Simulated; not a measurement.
The reference is ZnS in the wurtzite structure (space group P6_3mc, No. 186; a = 3.845 Å, c = 6.306 Å). Axes: x lies along a and z along c of the hexagonal cell.

Method: DFT with PBE, PAW potentials and a 420 eV plane-wave cutoff, no SOC, earlier PAW set.

Strains are applied to the cell and any free atomic positions relax; under biaxial strain the out-of-plane vector relaxes too.

One change was made to it. Results:

```json
[
 {"quantity": "valence-band top at Γ (three highest levels, from the VBM)", "base": "0.00, 0.00, -0.07 eV", "after": "0.00, -0.04, -0.12 eV"},
 {"quantity": "band gap", "base": "2.07 eV", "after": "2.08 eV"},
 {"quantity": "gap character", "base": "direct at Γ", "after": "direct at Γ"},
 {"quantity": "shortest interatomic distance", "base": "2.357 Å", "after": "2.348 Å"}
]
```

### Question
Which change produced these results?
A) biaxial strain −2.77 %, plane normal [001], relaxed out of plane
B) isotropic strain −2.37 %
C) biaxial strain −4.65 %, plane normal [001], relaxed out of plane
D) uniaxial strain ε_xx = −0.94 %
E) tensor shear ε_yz = +1.84 %

### Answer
D, uniaxial strain ε_xx = −0.94 %. For comparison, the valence-band top at Γ in the other runs: biaxial strain −2.77 %, plane normal [001], relaxed out of plane gives 0.00, 0.00, -0.33 eV; tensor shear ε_yz = +1.84 % gives 0.00, -0.04, -0.16 eV; biaxial strain −4.65 %, plane normal [001], relaxed out of plane gives 0.00, 0.00, -0.57 eV; isotropic strain −2.37 % gives 0.00, 0.00, -0.09 eV.

Whether these cells are dynamically stable was not tested. k-point labels follow each cell's own Brillouin zone.
